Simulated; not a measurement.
The parent structure is AlAs in the zinc blende structure (space group F-43m, No. 216; a = 5.674 Å). Axes: x, y, z lie along the cube axes.

Now apply this change: a pure shear with ε_yz = ε_zy = 0.0210; the atoms relax in the strained cell.

Levels (PAW, earlier PAW set): PBEsol (420 eV, no spin-orbit coupling); r2SCAN (500 eV, without spin-orbit coupling); HSE06 (420 eV, without spin-orbit coupling); PBEsol+SOC (420 eV, spin-orbit coupling included); HSE06+SOC (420 eV, with spin-orbit coupling).

At the geometry relaxed with PBEsol, these levels gave the following band gaps, in shuffled order: (a) 1.02 eV, (b) 1.07 eV, (c) 1.74 eV, (d) 1.51 eV, (e) 1.80 eV.

Match each gap to its level.

(a) PBEsol+SOC; (b) PBEsol; (c) HSE06+SOC; (d) r2SCAN; (e) HSE06.

Single points use the geometry relaxed with PBEsol. The hybrid gap comes from the SCF mesh plus the semilocal run's edge points and a few special points and is an upper bound. The spin-orbit shifts are approximate. Whether these cells are dynamically stable was not tested.
